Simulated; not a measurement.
Defect migration in CaS (Fm-3m): interstitial Na, charge state +1. All values below come from PBE, PAW (plane waves to 420 eV).

64-site cell at the relaxed PBE lattice, the Γ point alone, smearing 0.01 eV, spin-restricted, no finite-size correction. Energies are static. The charge state is imposed; whether it is stable for some Fermi level was not computed. Sites that were not tried may lie lower.

Barriers: single points on a 2×2×2 k-point mesh shifted by half a step at the bands' geometries (they differ from the bands' own by up to 0.06 eV, and are uncertain by about as much).

The step: several atoms move together, Na the farthest; the atom moves 2.85 Å along (0.50, 0.00, 0.00) of the unit cell; the moving atom starts with neighbours 4 Ca at 2.79; 4 S at 2.51 Å and ends with 4 Ca at 2.79; 4 S at 2.51 Å.

Question: Give the migration barrier of this step at the level PBE, PAW.

Answer: 1.15 eV, the same both ways. At the saddle the moving atom has neighbours 2 Ca at 2.59; 2 S at 2.36 Å. The saddle point's order was not checked, and it lies on a symmetry element of the cell, where a band can be held.
